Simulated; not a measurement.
**HfSeS (P3m1, No. 156, 3 atoms in the cell; start mp-1224282)**

These are dielectric-dependent PBEsol hybrid (plane waves, PAW) values and carry that method's errors.

Numerical settings: plane-wave cutoff 460 eV, 9×9×4 k mesh (along the axes of the cell as run), Fermi–Dirac smearing 0.01 eV, exact-exchange fraction 0.087 as found, scalar-relativistic PAW data made under PBE.

Cell (relaxed with PBE-D3(BJ)):

```
HfSSe
1.0
    3.66113     0.00000     0.00000
   -1.83056     3.17063     0.00000
    0.00000     0.00000     5.93457
Hf Se S
1 1 1
Cartesian
  0.00000   0.00000   5.85837
  0.00000   2.11375   1.55794
  1.83056   1.05688   4.45277
```

```json
{
  "band_gap": "0.90 eV",
  "smallest_direct_gap_on_the_k_points_sampled": "1.99 eV"
}
```

Note: cell and atoms aren't relaxed at this level (pressure -1.0 GPa); the cell has widely spaced layers, whose spacing is held as PBE-D3(BJ) gives it, since the hybrid has no dispersion term.

Spin–orbit coupling is not included.

Static lattice: no zero-point or thermal effects.

It cost roughly 9 core-minutes of CPU time.

A start named mp-… is a Materials Project structure, which need not be a measured phase.
